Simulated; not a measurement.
H on the 1x1 (111) surface of rock-salt TiN (cut with top plane N), one in a 2x1 cell, energies for each (15.6 Å²). Energies are against ½ H2(g), without zero-point or thermal terms; each row is named by its start.

Host crystal: rock-salt TiN, a metal or without a clear band gap (PBE).

All values below come from PBE (plane waves to 420 eV, PAW).

Slab: 15 atoms, 6.9 Å thick at the start under the adsorbate (thin: gaps and levels are the slab's own); k 5x10x1, smearing 0.1 eV, dipole-corrected; 6 atoms held, the rest relaxed; each run with such symmetry as its start has; no spin, no spin-orbit, no U, no dispersion correction.

A negative adsorption energy means that the adsorbate is more stable on the surface than in its reference. Starts that drift may end in the same place. The start at top Ti slid to a bridge midway between two N atoms, where the mirror plane of its start kept it from moving on to either N: its energy is that of a symmetry-held point, not of a stable site over Ti. Heights count from the host atoms within 0.3 Å of the top one.

| starting site | E_ads (eV) | height (Å) | nearest host atom (Å) | bonded to | change of the vacuum step (eV) | lateral drift (Å) |
|---|---|---|---|---|---|---|
| top N | -0.91 | 1.06 | N 1.02 | N | -2.60 | 0.0 |
| top Ti | 1.00 | 0.57 | N 1.57 | Ti | -1.25 | 0.9 |
| hollow beside Ti | -0.91 | 1.06 | N 1.02 | N | -2.60 | 1.5 |
| hollow N-N-N-Ti-Ti-Ti over N at depth 2.3 Å | -0.91 | 1.07 | N 1.02 | N | -2.60 | 1.7 |
| 0.9 Å to the side of top N | -0.91 | 1.07 | N 1.02 | N | -2.60 | 0.9 |
